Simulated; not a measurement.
A periodic model of liquid or glassy (it is in mid-quench) Si24C40: The frame is taken from the quench, at a set temperature of 1575 K (mean kinetic temperature of the ramp that ends there 2938 K), run with the CHGNet potential and a short-range wall. The volume is set by the preparation, not predicted. It is a model cell: composition and starting density were chosen by hand, and all elements were melted together. Levels lie close to the Fermi energy in this frame, and no moments were tried. The stretch lasted under a few ps.

```xyz
64
Lattice="8.7129 0.0000 0.0000 0.0000 8.7129 0.0000 0.0000 0.0000 8.7129" Properties=species:S:1:pos:R:3 pbc="T T T"
Si     5.7571     3.8902     5.6935
Si     5.4986     5.6052     6.9020
Si     6.8668     8.3434     0.2801
Si     4.9619     5.6858     2.3079
Si     7.4414     4.6216     0.1839
Si     8.1999     8.5064     6.6180
Si     6.4044     6.3567     4.9848
Si     8.6646     3.6746     7.1832
Si     3.7697     1.0079     5.3208
Si     5.0842     0.2108     2.1516
Si     3.3182     6.2687     6.4179
Si     2.6730     7.1083     1.9034
Si     0.6798     6.1546     1.9907
Si     5.0512     2.7863     0.9731
Si     6.0728     0.3327     5.6701
Si     1.9807     5.3662     8.3905
Si     2.9528     2.7327     7.7894
Si     4.9095     7.5116     8.0664
Si     7.3649     4.3463     2.7715
Si     0.5390     5.5960     5.5123
Si     6.2782     1.8461     4.4666
Si     0.8020     2.9096     4.3355
Si     6.7626     7.8586     3.3023
Si     4.2519     4.7930     8.4640
C      2.3368     8.1371     7.9512
C      4.6186     0.5748     6.7721
C      8.0487     6.2680     8.1414
C      1.3805     2.0433     1.4797
C      2.7302     1.7764     1.5566
C      2.5302     5.0234     5.3445
C      3.1155     2.6710     4.8428
C      3.2650     8.2145     0.2989
C      7.3976     1.6250     2.2451
C      8.3748     6.8735     3.4747
C      7.8067     4.9241     4.4177
C      3.8390     3.2159     3.7824
C      1.1053     0.6652     8.2176
C      2.9358     5.4067     1.8635
C      6.6522     3.4559     7.7650
C      3.5284     0.4964     1.4903
C      4.8802     5.5369     4.0048
C      5.9645     1.8201     2.4128
C      1.4106     1.9265     7.8241
C      0.5022     1.2900     0.6256
C      1.1857     0.0010     4.7035
C      5.9872     7.4070     1.5943
C      4.5391     1.8114     7.4263
C      7.8822     1.2754     0.8021
C      0.0984     4.2133     1.6216
C      1.2978     3.4615     2.2847
C      5.9905     2.1723     7.9681
C      2.4540     7.6752     6.6044
C      7.3027     7.3265     7.5852
C      0.2686     7.2452     4.4631
C      8.3130     3.9810     5.3839
C      5.8370     4.4437     1.1936
C      3.4165     2.9716     2.2771
C      2.2808     0.1003     5.7067
C      8.2570     1.0652     3.3619
C      0.5002     1.1569     4.2416
C      0.4899     5.4351     7.5387
C      3.1077     3.7754     6.0695
C      4.4713     4.2190     4.2953
C      2.4573     4.1739     2.1491
```

Calculation: PBE, scalar-relativistic without spin-orbit coupling (plane waves to 420 eV, PAW). Sampling: one k-point at (1/4, 1/4, 1/4); Fermi-Dirac width 0.1 eV; no spin polarisation. One k-point is coarse where levels lie close to the Fermi energy, as here: forces can move by some tenths of an eV/Å on a denser mesh.

What static pressure (without the ions' kinetic part) does the frame have on this sampling and cutoff?

13.97 GPa

Which atoms bear the largest forces, and how large is the r.m.s. force component?

C54 (14.88 eV/Å along [0.58, 0.34, 0.74]), C34 (11.06 eV/Å along [-0.42, -0.11, -0.90]), Si21 (8.36 eV/Å along [0.02, 0.71, -0.70]), C59 (7.88 eV/Å along [-0.86, 0.07, -0.51]), C50 (7.04 eV/Å along [-0.94, -0.26, -0.24]), Si15 (6.83 eV/Å along [0.14, -0.82, 0.56]), C63 (6.52 eV/Å along [0.57, 0.81, 0.12]), C36 (6.27 eV/Å along [-0.47, -0.53, -0.71]). The r.m.s. component is 2.66 eV/Å.
